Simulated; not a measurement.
The parent structure is PbF₂ in the fluorite structure (space group Fm-3m, No. 225).

```
PbF2
1.0
    0.00000     3.00037     3.00037
    3.00037     0.00000     3.00037
    3.00037     3.00037     0.00000
Pb F
1 2
Direct
  0.00000   0.00000   0.00000
  0.25000   0.25000   0.25000
  0.75000   0.75000   0.75000
```

Cartesian axes are those of the cell as printed.

The values are results of PBE, spin-orbit coupling left out, not measurements.

The change: tensor shear ε_xy = +1.43 % (engineering shear γ = 0.0286), atoms relaxed at fixed cell.

Predict the stress tensor and what it implies for the stiffness.

Stress of the strained cell less that of the base (GPa, compression positive):
```
   0.02   -0.57    0.00
  -0.57    0.02    0.00
   0.00    0.00    0.03
```

Then −Δσ/γ with γ = 2ε = 0.0286 gives secant stiffness values (nonlinear terms included at this strain): C66 ≈ 20 GPa.

Whether these cells are dynamically stable was not tested.
